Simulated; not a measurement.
Consider N vacancy in beta Ge3N4, charge state -1. The step: one N atom jumps into the vacancy from a nearby N site (strongly reconstructed ends); the atom moves 2.87 Å along (-0.35, -0.36, -0.02) of the unit cell; the moving atom starts with neighbours 2 Ge at 1.85, Ge at 2.02 Å and ends with 2 Ge at 1.85, Ge at 1.89 Å. DFT values are from the program (plane-wave PAW, 420 eV unless said) in a cell of 84 host sites, spin-restricted, static, with no finite-size correction. The charge state is imposed; whether it is stable for some Fermi level was not computed. Forms of the defect that were not tried may lie lower. The start lies 0.25 eV above the lowest site run (PBE). The order of the sites in energy changes with the mesh. For the PBE band: the saddle point's order was not checked.

```json
[
 {"Level": "PBE, one k-point at (0.250, 0.250, 0.250), band relaxed", "Forward barrier (eV)": "2.43", "Cost of the band or of the saddle's single point": "about 3 core-hours (a rough figure)"},
 {"Level": "PBE, a 2×2×2 k-point mesh shifted by half a step along c, same geometries", "Forward barrier (eV)": "2.43", "Cost of the band or of the saddle's single point": "about 9 core-minutes (a rough figure)"},
 {"Level": "r2SCAN at 500 eV, one k-point at (0.250, 0.250, 0.250), same geometries", "Forward barrier (eV)": "2.91", "Cost of the band or of the saddle's single point": "around 5 core-minutes (rough)"}
]
```

The program is an electronic-structure code.
